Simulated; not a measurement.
The parent structure is KMgF₃ in the cubic perovskite structure (space group Pm-3m, No. 221; a = 4.054 Å). Axes: x, y, z lie along the cube axes.

Structures relaxed with PBE, no spin-orbit coupling.

Base:

Simulated powder pattern, Cu Kα1, λ = 1.54056 Å (kinematic, ideal powder, no thermal factors, no anomalous dispersion; the 10 strongest lines at most, above 2 %, up to 2θ = 90°):

```
2θ (°)  I/Imax (%)    hkl
------  ----------  -----
31.17           82  (110)
38.43           75  (111)
44.67          100  (200)
55.47           30  (211)
65.01           52  (220)
73.86           12  (310)
78.12           16  (311)
82.32           16  (222)
```

The change: tensile biaxial strain of 2.00 % in the plane normal to [111], as in epitaxy on a mismatched substrate; the out-of-plane cell vector and the atoms relax.

After the change:

Simulated powder pattern, Cu Kα1, λ = 1.54056 Å (kinematic, ideal powder, no thermal factors, no anomalous dispersion; the 10 strongest lines at most, above 2 %, up to 2θ = 90°):

| 2θ (°) | d (Å) | I/Imax (%) | hkl |
|---|---|---|---|
| 30.55 | 2.924 | 42 | (1 0 -1) |
| 31.21 | 2.863 | 39 | (110) |
| 37.78 | 2.379 | 57 | (1 1 -1) |
| 38.88 | 2.314 | 17 | (111) |
| 44.24 | 2.046 | 100 | (200) |
| 54.71 | 1.676 | 15 | (2 1 -1) |
| 63.59 | 1.462 | 28 | (2 0 -2) |
| 65.10 | 1.432 | 25 | (220) |
| 77.10 | 1.236 | 8.0 | (3 1 -1) |
| 80.72 | 1.189 | 12 | (2 2 -2) |

The indices refer to the base's conventional cell; one index is shown for lines that coincide. The space group is now R-3m (No. 166).

No phonon test of stability was made.
